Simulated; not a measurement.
**Mg2Ge: response to strain**

The reference is Mg₂Ge in the anti-fluorite structure (space group Fm-3m, No. 225).

```
CELL_PARAMETERS angstrom
      0.00000     3.21062     3.21062
      3.21062     0.00000     3.21062
      3.21062     3.21062     0.00000
ATOMIC_POSITIONS crystal
  Mg 0.25000 0.25000 0.25000
  Mg 0.75000 0.75000 0.75000
  Ge 0.00000 0.00000 0.00000
```

Cartesian axes are those of the cell as printed.

Strains are applied to the cell and any free atomic positions relax.

Level of theory: PBE, PAW, 420 eV (scalar-relativistic without spin-orbit coupling).

Notes on the quantities. energy relative to the base: free energy F.

| uniaxial strain ε_zz (%) | energy relative to the base (meV/atom) |
|---|---|
| 0 | 0.0 |
| 0.5 | 0.2 |
| 1 | 0.7 |
| 1.5 | ? |
| 2 | 2.9 |
| 2.5 | 4.4 |
| 3 | 6.4 |

**Question.** Fit ΔE = Aε² + Bε³ (ε in %) to the rows shown and predict the withheld row.

**Answer.** Least squares on the printed values gives A = 0.723 and B = -0.0046 meV/atom (largest residual 0.0 meV/atom); this predicts 1.6 meV/atom, and the run gives 1.6 meV/atom, in agreement.

Whether these cells are dynamically stable was not tested.
